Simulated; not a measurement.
# A series of runs on CsCu2Br3 (Cmcm, 12 atoms in the cell)

```yaml
crystal:
  lattice:
    - [4.93562, -6.17390, 0.00000]
    - [4.93562, 6.17390, 0.00000]
    - [0.00000, 0.00000, 5.81321]
  atoms:
    - { symbol: Cs, position: [0.32200, 0.67800, 0.25000] }
    - { symbol: Cs, position: [0.67800, 0.32200, 0.75000] }
    - { symbol: Cu, position: [0.84400, 0.84400, 0.00000] }
    - { symbol: Cu, position: [0.15600, 0.15600, 0.50000] }
    - { symbol: Cu, position: [0.15600, 0.15600, 0.00000] }
    - { symbol: Cu, position: [0.84400, 0.84400, 0.50000] }
    - { symbol: Br, position: [0.88190, 0.11810, 0.25000] }
    - { symbol: Br, position: [0.11810, 0.88190, 0.75000] }
    - { symbol: Br, position: [0.83320, 0.59600, 0.25000] }
    - { symbol: Br, position: [0.16680, 0.40400, 0.75000] }
    - { symbol: Br, position: [0.59600, 0.83320, 0.75000] }
    - { symbol: Br, position: [0.40400, 0.16680, 0.25000] }
```

Base run A: the program with PBEsol, default PAW files made with PBE, self-consistent single point.

Its settings: kpoints.mp_grid.grid = 3 3 4; hamiltonian.xc = pbesol; hamiltonian.pseudopotentials = {kind: paw} (the program's default PAW files); scf.occupations.method = fermi_dirac; scf.occupations.width = 0.01 Ry.

The starting cell comes from a database of published, mostly measured structures (it also holds non-ambient and calculated ones), without a prior relaxation at this level. The program's pressure includes its estimate of the finite-basis (Pulay) stress.

ΔF is the free energy per atom less that of run A. A dash stands where there is no value to compare (another energy zero or no entropy term, no result, no spin, no clean gap, or a mesh too coarse for one). 

Runs C sample the zone with one or two k-points, far too few for so small a cell.

```json
[
 {"run": "A", "kpoints.mp_grid.grid, kpoints.mp_grid.shift": "3 3 4, default", "ΔF (meV/atom)": "0.00", "pressure (GPa)": "-1.62", "largest force (eV/Å)": "0.318", "gap on the mesh (eV)": "1.481", "k-points": "12"},
 {"run": "B", "kpoints.mp_grid.grid, kpoints.mp_grid.shift": "2 2 2, default", "ΔF (meV/atom)": "2.8", "pressure (GPa)": "-1.57", "largest force (eV/Å)": "0.335", "gap on the mesh (eV)": "1.480", "k-points": "6"},
 {"run": "C", "kpoints.mp_grid.grid, kpoints.mp_grid.shift": "2 2 2, 0.5 0.5 0.5", "ΔF (meV/atom)": "-2.6", "pressure (GPa)": "-1.67", "largest force (eV/Å)": "0.298", "gap on the mesh (eV)": "–", "k-points": "2"},
 {"run": "D", "kpoints.mp_grid.grid, kpoints.mp_grid.shift": "2 2 3, default", "ΔF (meV/atom)": "2.4", "pressure (GPa)": "-1.58", "largest force (eV/Å)": "0.337", "gap on the mesh (eV)": "1.480", "k-points": "6"},
 {"run": "E", "kpoints.mp_grid.grid, kpoints.mp_grid.shift": "2 2 3, 0.5 0.5 0.5", "ΔF (meV/atom)": "-2.5", "pressure (GPa)": "-1.67", "largest force (eV/Å)": "0.297", "gap on the mesh (eV)": "2.465", "k-points": "4"},
 {"run": "F", "kpoints.mp_grid.grid, kpoints.mp_grid.shift": "3 3 3, default", "ΔF (meV/atom)": "0.05", "pressure (GPa)": "-1.62", "largest force (eV/Å)": "0.318", "gap on the mesh (eV)": "1.481", "k-points": "8"},
 {"run": "G", "kpoints.mp_grid.grid, kpoints.mp_grid.shift": "3 3 3, 0.5 0.5 0.5", "ΔF (meV/atom)": "-0.27", "pressure (GPa)": "-1.63", "largest force (eV/Å)": "0.315", "gap on the mesh (eV)": "2.154", "k-points": "8"},
 {"run": "H", "kpoints.mp_grid.grid, kpoints.mp_grid.shift": "3 3 4, 0.5 0.5 0.5", "ΔF (meV/atom)": "-0.23", "pressure (GPa)": "-1.63", "largest force (eV/Å)": "0.315", "gap on the mesh (eV)": "2.030", "k-points": "8"},
 {"run": "I", "kpoints.mp_grid.grid, kpoints.mp_grid.shift": "3 3 4, 0 0 0.5", "ΔF (meV/atom)": "-0.01", "pressure (GPa)": "-1.62", "largest force (eV/Å)": "0.318", "gap on the mesh (eV)": "1.698", "k-points": "8"}
]
```

Run H against A: The free energy is nearly the same (within 1 meV/atom), the pressure hardly changes (-1.62 to -1.63 GPa), the largest force moves little (0.318 to 0.315 eV/Å) and the gap on the mesh goes from 1.481 to 2.030 eV.

Run G against A: The free energy is nearly the same (within 1 meV/atom), the pressure moves little (-1.62 to -1.63 GPa), the largest force hardly changes (0.318 to 0.315 eV/Å) and the gap on the mesh goes from 1.481 to 2.154 eV.

Run B against A: The free energy goes up by 2.8 meV/atom, the pressure hardly changes (-1.62 to -1.57 GPa), the largest force goes from 0.318 to 0.335 eV/Å and the gap on the mesh hardly changes (1.481 to 1.480 eV).

Keys are those of the program.
